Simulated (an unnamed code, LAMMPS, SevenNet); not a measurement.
How well does each level of theory give the equilibrium lattice constant a of L1₀ (CuAu-type) CuAu, in the primitive tetragonal cell of two atoms?

Reference value: 2.8 Å (measured, temperature not stated, no zero-point or thermal correction; as tabulated in Nepal et al. (2019), arXiv:1905.09348).

```tsv
level (code)	value (Å)	difference (%)
Lennard-Jones jacobson2022 (LAMMPS)	2.826	+0.93
SevenNet-0	2.868	+2.43
LDA (unnamed code)	2.787	-0.46
BLYP (unnamed code)	2.996	+7.00
PBE (unnamed code)	2.863	+2.25
revPBE (unnamed code)	2.883	+2.96
RPBE (unnamed code)	2.891	+3.25
rVV10 (unnamed code)	2.935	+4.82
r²SCAN (unnamed code)	2.847	+1.68
HSE06 (unnamed code)	2.896	+3.43
r²SCANh (unnamed code)	2.889	+3.18
Hartree–Fock (unnamed code)	3.066	+9.50
```

Leaving aside Lennard-Jones jacobson2022 (doubt noted below): The reference's temperature isn't stated, so close values are not ranked against it. Off by more than 1.25 %, or 1.75 % on the side where a correction would as a rule narrow the miss (bounds picked here): Hartree–Fock (+9.50 %), BLYP (+7.00 %), rVV10 (+4.82 %), HSE06 (+3.43 %), RPBE (+3.25 %), r²SCANh (+3.18 %), revPBE (+2.96 %), SevenNet-0 (+2.43 %), PBE (+2.25 %), r²SCAN (+1.68 %).

The reference isn't brought to a static lattice, while the calculations are for one, so the differences are not the levels' errors alone.  Density-functional levels without +SOC have no spin–orbit coupling. Lennard-Jones jacobson2022: the pair parameters belong to the elements and are mixed by rule. BLYP: the cell is over a tenth larger than the published one: the level's own overestimate first of all, though another phase or state, or a fault of the published cell, is possible. HSE06, r²SCANh, Hartree–Fock: exact exchange on metals is sensitive to the k mesh (here 10×10×8, against 20×20×16 for the other unnamed-code levels), so part of their differences can come from the mesh; the HSE06 run stayed metallic, with no false gap. r²SCANh, Hartree–Fock: the run has no spin polarisation, so it can have missed a magnetic state. Cutoffs and k meshes differ between the levels. The unnamed code's density-functional and Hartree–Fock values are scalar-relativistic unless marked +SOC, with PAW data made under PBE.

Empirical potentials (Lennard-Jones jacobson2022) are fitted to chosen data: where that held the value shown, agreement is built in, and what lay outside the fit can be far off. Machine-learned potentials (SevenNet-0) are trained on DFT data: a solid inside that data is no test of them.

Differences are worked out from the printed values.
